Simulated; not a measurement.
A geometry from early in the relaxation of a constructed model of the (0001) surface of hcp Zr, a layer of Pt in place of the second plane (bottom of the slab: a bare face, its two planes held).

```
CELL_PARAMETERS angstrom
      3.23249     0.00000     0.00000
     -1.61625     2.79942     0.00000
      0.00000     0.00000    28.50000
ATOMIC_POSITIONS crystal
  Zr 0.66667 0.33333 0.28145
  Zr 0.33333 0.66667 0.37216
  Zr 0.66667 0.33333 0.46513
  Zr 0.33333 0.66667 0.55840
  Pt 0.66667 0.33333 0.63642
  Zr 0.33333 0.66667 0.71155
```

Slab: 6 atoms, 12.5 Å thick at the start; k 13x13x1, smearing 0.1 eV, dipole-corrected; one frame; start symmetry kept, larger cells not searched; no spin, no spin-orbit, no U.

### Question
Which of the free atoms feel forces over three tenths of the largest in PBE, and what are they? Held atoms (counted from 1): 1, 2.

### Answer


| atom | Fx (eV/Å) | Fy | Fz |
|---|---|---|---|
| Zr6 | 0.00 | 0.00 | -0.72 |
| Pt5 | 0.00 | 0.00 | 0.33 |
